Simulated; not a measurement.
# What uniaxial strain ε_xx = +1.00 % does to HfB2

The parent structure is HfB$_{2}$ (space group P6/mmm, No. 191; a = 3.146 Å, c = 3.486 Å; relaxed with 0.1 eV smearing). Axes: x lies along a and z along c of the hexagonal cell.

The change: uniaxial strain ε_xx = +1.00 %, all other strain components held at zero, atoms relaxed at fixed cell.

Method: PBE, no spin-orbit coupling. k-mesh 21×21×17 (Γ-centred); smearing 0.1 eV (Fermi–Dirac).

```json
[
 {"quantity": "volume per atom", "base": "9.96 Å³", "changed": "10.06 Å³", "shift": "+0.10 Å³"},
 {"quantity": "space group", "base": "P6/mmm (No. 191)", "changed": "Cmmm (No. 65)", "shift": "–"},
 {"quantity": "shortest interatomic distance", "base": "1.816 Å", "changed": "1.815 Å", "shift": "-0.001 Å"},
 {"quantity": "energy relative to the base (free energy F)", "base": "0 meV/atom", "changed": "+1.8 meV/atom", "shift": "+1.8 meV/atom"},
 {"quantity": "pressure (mean of the normal stresses, compression positive)", "base": "0.0 GPa", "changed": "-2.5 GPa", "shift": "-2.5 GPa"},
 {"quantity": "band gap", "base": "zero", "changed": "zero", "shift": "–"},
 {"quantity": "stress (xx, yy, zz, yz, xz, xy; compression positive)", "base": "–", "changed": "(-5.8, -0.6, -1.2, 0.0, 0.0, 0.0) GPa", "shift": "–"}
]
```

Final structure:

```
CELL_PARAMETERS angstrom
      3.17714     0.00000     0.00000
     -1.58857     2.72424     0.00000
      0.00000     0.00000     3.48634
ATOMIC_POSITIONS crystal
  Hf 0.00000 0.00000 0.00000
  B  0.66656 0.33312 0.50000
  B  0.33344 0.66688 0.50000
```

Stability against distortions was not tested. All final runs are without spin polarisation.
